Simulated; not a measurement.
Results of r²SCAN+rVV10 (PAW) for HgS (model structure, started from the cinnabar type, P3₂21, No. 154, 6 atoms in the cell).

Run with plane-wave cutoff 560 eV, 12×12×4 k mesh (along the axes of the cell as run), Fermi–Dirac smearing 0.01 eV, scalar-relativistic PAW data made under PBE.

Cell (relaxed at this level):

HgS has the trigonal space group P3₂21 (No. 154), Pearson symbol hP6. Conventional cell: a = b = 4.164 Å, c = 9.535 Å, α = β = 90.00°, γ = 120.00°. Hg on 3a is coordinated by 2 S at 2.384 Å (linear). S on 3b sees 2 Hg at 2.384 Å (bent). (Neighbours: up to the widest gap in distance over summed covalent radii, below 1.35, at either atom; cation-cation and far metal-metal contacts left out.)

### Question
Estimate the band gap and smallest direct gap on the k points sampled that the calculation returns.

### Answer

- band gap: 1.66 eV
- smallest direct gap on the k points sampled: 1.70 eV

Spin–orbit coupling is not included.

Computed values are for the static lattice.

A model structure was made by putting elements into a prototype or built by hand; here it ended with the formula and space group of a phase in our tables.
